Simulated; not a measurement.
Start from MoSi$_{2}$ (space group I4/mmm, No. 139; a = 3.217 Å, c = 7.875 Å; relaxed with 0.1 eV smearing). Axes: x, y, z lie along a, b, c of the conventional cell.

The values are results of PBE, no SOC, not measurements.

Base values:

- Shortest interatomic distance: 2.597 Å
- Pressure: 0.0 GPa

It is then changed as follows: the cell is stretched by 5.48 % along x with no lateral relaxation; the atoms relax in the strained cell.

Question: What does the calculation give for the energy relative to the base after the change?

Answer: The energy goes up by 45 meV/atom.

Question: Estimate the effect on the shortest interatomic distance.

Answer: The shortest interatomic distance decreases by 0.010 Å, from 2.597 Å to 2.587 Å.

Question: Predict the new pressure.

Answer: The pressure (mean of the normal stresses, compression positive) goes from zero to -9.1 GPa.

Whether these cells are dynamically stable was not tested. The final runs are not spin-polarised.
